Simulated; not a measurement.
Partial pair distribution functions of a relaxed model of amorphous Ta20O30, broadened by 0.06 Å; density 10.50 g/cm³. Computed with PBE, scalar-relativistic without spin-orbit coupling (plane waves to 420 eV, PAW). The usual formal charges leave 40 electrons over, so the level spacing at the Fermi energy parts defect or band states and needn't be the band gap.

It comes from a melt-quench run on a machine-learned potential (CHGNet), relaxed afterwards by DFT. O atoms were pushed apart under 1.9 Å during the dynamics, to hinder bonds among them. The hot cell started wider than the set density and was brought back towards it in steps. It is the lowest in DFT energy of 2 quenches. It is a model cell: composition and starting density were chosen by hand, and all elements were melted together. No dispersion term was used. Its density started from a set value of 10.38 and ended at 10.50 g/cm³. The quench (nominally 240 K/ps over its main leg) was far faster than any real one, so the model tends to hold more defects than a real film. One small periodic cell is one sample of the glass; other quenches scatter about these values. The volume was free in the relaxation, at fixed shape. Stress components on the final sampling reach 1.9 GPa. On a 2×2×2 Γ-centred mesh force components of up to 0.22 eV/Å stay, since the relaxation ran on one k-point at (1/4, 1/4, 1/4).

| r (Å) | g Ta-O | g Ta-Ta | g O-O |
|---|---|---|---|
| 1.70 | 0.01 | 0.00 | 0.00 |
| 1.80 | 0.30 | 0.00 | 0.00 |
| 1.90 | 2.21 | 0.00 | 0.00 |
| 2.00 | 5.11 | 0.00 | 0.00 |
| 2.10 | 5.89 | 0.00 | 0.00 |
| 2.20 | 3.27 | 0.00 | 0.00 |
| 2.30 | 1.29 | 0.00 | 0.09 |
| 2.40 | 0.34 | 0.00 | 0.46 |
| 2.50 | 0.23 | 0.01 | 1.29 |
| 2.60 | 0.29 | 0.19 | 2.37 |
| 2.70 | 0.28 | 0.47 | 2.74 |
| 2.80 | 0.08 | 1.72 | 2.78 |
| 2.90 | 0.03 | 3.53 | 2.02 |
| 3.00 | 0.14 | 3.42 | 1.59 |
| 3.10 | 0.29 | 2.15 | 1.32 |
| 3.20 | 0.45 | 1.46 | 0.81 |
| 3.30 | 0.58 | 1.02 | 0.65 |
| 3.40 | 0.65 | 1.10 | 0.58 |
| 3.50 | 1.00 | 0.61 | 0.82 |
| 3.60 | 1.43 | 0.76 | 0.68 |
| 3.70 | 1.27 | 0.79 | 0.75 |
| 3.80 | 1.03 | 1.35 | 1.21 |
| 3.90 | 1.19 | 1.50 | 1.15 |
| 4.00 | 1.31 | 1.13 | 1.24 |
| 4.10 | 1.30 | 0.72 | 1.13 |
| 4.20 | 1.18 | 0.86 | 0.63 |
| 4.30 | 1.10 | 0.70 | 0.55 |

Within 2.82 Å each Ta has 5.00 O neighbours on average.
